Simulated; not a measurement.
**What strain tensor (xx, yy, zz, yz, xz, xy) = (−0.95, +0.13, −0.62, −0.16, −0.32, −0.31) % does to TiSi2**

The reference is TiSi$_{2}$ (space group Cmcm, No. 63; a = 3.546 Å, b = 13.563 Å, c = 3.580 Å). Axes: x, y, z lie along a, b, c of the conventional cell.

Perturbation: strain tensor (xx, yy, zz, yz, xz, xy) = (−0.95, +0.13, −0.62, −0.16, −0.32, −0.31) %, atoms relaxed at fixed cell.

Computed with DFT with PBE, PAW potentials and a 420 eV plane-wave cutoff, without spin-orbit coupling. Settings: 14×14×13 k-points, 0.05 eV Fermi–Dirac smearing.

The volume per atom shrinks by 0.21 Å³, from 14.35 Å³ to 14.14 Å³ and the space group goes from Cmcm (No. 63) to P-1 (No. 2). The shortest interatomic distance drops by 1.1 pm to 239.3 pm and the energy goes up by 2.6 meV/atom. The pressure (mean of the normal stresses, compression positive) goes from zero to 2.3 GPa and the band gap remains zero. The stress (xx, yy, zz, yz, xz, xy; compression positive) comes out as (3.2, 0.8, 2.9, 0.4, 0.9, 0.7) GPa (rough).

Final structure:

```
TiSi2
1.0
    1.77725    -6.79601     0.00518
    1.73520     6.78502    -0.01652
   -0.01146    -0.00573     3.55765
Si Ti
4 2
Cartesian
  1.76462  -5.99802   2.67286
  1.73638   5.98130   0.87344
  1.73682   3.38070   2.65728
  1.76418  -3.39742   0.88902
  1.75238  -1.41365   2.66494
  1.74862   1.39693   0.88136
```

Without a gap, meshes like the base's 14×14×13 leave anisotropic stresses uncertain by several tenths of a GPa, and small strain energies with them. Stability against distortions was not tested. All final runs are without spin polarisation.
